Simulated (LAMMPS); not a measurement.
Film growth with the substrate temperature varied; first case: 160 Hg and 160 Te atoms arriving one at a time, 3 ps apart with 0.2 eV each, on 1053 Å² of the (001) face of CdTe (zinc blende) held at 270 K.

All values are model results, not measurements: classical MD, pair style sw, file CdTeZnSeHgS0.sw; code LAMMPS.

| T (K) | crystalline share | film | roughness | height | below the old surface |
|---|---|---|---|---|---|
| 270 | 0.74 | crystalline | 2.4 Å | 11 Å | 0 of 313 |
| 540 | 0.88 | crystalline | 2.3 Å | 10 Å | 2 of 303 |
| 810 | 0.67 | partly crystalline | 2.0 Å | 9.1 Å | 0 of 274 |

Caution: growth rates of MD are many orders above those of real deposition.

Caution: the face is polar, and the substrate at 270 K has one Te layer fewer than the other two. The species on top may thus differ between the rows, so the differences from 270 K to the higher temperatures can't be put down to temperature alone.
